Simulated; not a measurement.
The parent structure is KNbO$_{3}$ in the cubic perovskite structure (space group Pm-3m, No. 221).

```
CELL_PARAMETERS angstrom
      4.02662     0.00000     0.00000
      0.00000     4.02662     0.00000
      0.00000     0.00000     4.02662
ATOMIC_POSITIONS crystal
  K  0.00000 0.00000 0.00000
  Nb 0.50000 0.50000 0.50000
  O  0.00000 0.50000 0.50000
  O  0.50000 0.50000 0.00000
  O  0.50000 0.00000 0.50000
```

Cartesian axes are those of the cell as printed.

All numbers come from PBE, scalar-relativistic without spin-orbit coupling, earlier PAW set.

Strains are applied to the cell and any free atomic positions relax; under biaxial strain the out-of-plane vector relaxes too.

One change was made to it. Results:

```tsv
quantity	base	after
smallest direct gap	2.19 eV	1.84 eV
energy relative to the base (free energy F)	0 meV/atom	+152 meV/atom
```

**Question.** Which change produced these results?
(A) biaxial strain +0.66 %, plane normal [001], relaxed out of plane
(B) isotropic strain −1.17 %
(C) isotropic strain +5.32 %

**Answer.** C, isotropic strain +5.32 %. For comparison, the energy relative to the base in the other runs: biaxial strain +0.66 %, plane normal [001], relaxed out of plane gives +1.5 meV/atom; isotropic strain −1.17 % gives +9.2 meV/atom.

Stability against distortions was not tested. Many cubic perovskites are stable only at high temperature; tilts and polar distortions were not tested. This is not the structure that KNbO3 has at room temperature and ambient pressure.
